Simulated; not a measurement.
Registries of GaN-ML on GaN-ML (GaN-ML a predicted or substrate-bound sheet, here free); energies are over the lowest registry tried, which need not be among these:

A. antiparallel, no shift; facing Ga atop N and N atop Ga
B. parallel, no shift; facing Ga atop Ga and N atop N
C. antiparallel, shifted by (1/3,2/3); facing N atop N

Values marked by level come from PBE+D3(BJ) (plane waves to 420 eV, PAW); PBE (plane waves to 420 eV, PAW); r2SCAN (plane waves to 500 eV, PAW). Geometries and values that name no level are of the first. Spin–orbit coupling is left out; PBE gaps are too small against experiment. A dipole correction is on.

### Question
Order them by energy over the lowest registry, lowest first.

### Answer
A (0.0 meV/Å²), C (37.1 meV/Å²), B (38.4 meV/Å²)
